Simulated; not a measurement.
A structure of anatase TiO2 strained to zinc-blende GaP (strained as in a stack) off equilibrium:

```yaml
crystal:
  lattice:
    - [3.89423, 0.00000, 0.00000]
    - [0.00000, 3.89423, 0.00000]
    - [0.00000, 0.00000, 9.57881]
  atoms:
    - { symbol: Ti, position: [0.00000, 0.50000, 0.25000] }
    - { symbol: Ti, position: [0.00000, 0.00000, 0.00000] }
    - { symbol: O, position: [0.00000, 0.50000, 0.04354] }
    - { symbol: O, position: [0.50000, 0.50000, 0.29354] }
    - { symbol: O, position: [0.00000, 0.00000, 0.20646] }
    - { symbol: O, position: [0.00000, 0.50000, 0.45646] }
    - { symbol: Ti, position: [0.50000, 0.00000, 0.75000] }
    - { symbol: Ti, position: [0.50000, 0.50000, 0.50000] }
    - { symbol: O, position: [0.50000, 0.00000, 0.54354] }
    - { symbol: O, position: [0.00000, 0.00000, 0.79354] }
    - { symbol: O, position: [0.50000, 0.50000, 0.70646] }
    - { symbol: O, position: [0.50000, 0.00000, 0.95646] }
```

These are PBE (plane waves to 420 eV, PAW) values and carry that method's errors. Spin–orbit coupling is left out; the runs are not spin-polarised. Its k-point mesh 7×7×3, Fermi–Dirac width 0.01 eV.

Q: What forces act on the atoms (eV/Å, in the order given), and what is the pressure?

A: 
| atom | Fx | Fy | Fz |
|---|---|---|---|
| Ti1 | 0.000 | 0.000 | 0.000 |
| Ti2 | 0.000 | 0.000 | 0.000 |
| O3 | 0.000 | 0.000 | -0.183 |
| O4 | 0.000 | 0.000 | -0.183 |
| O5 | 0.000 | 0.000 | 0.183 |
| O6 | 0.000 | 0.000 | 0.183 |
| Ti7 | 0.000 | 0.000 | 0.000 |
| Ti8 | 0.000 | 0.000 | 0.000 |
| O9 | 0.000 | 0.000 | -0.183 |
| O10 | 0.000 | 0.000 | -0.183 |
| O11 | 0.000 | 0.000 | 0.183 |
| O12 | 0.000 | 0.000 | 0.183 |

Pressure: -6.38 GPa.
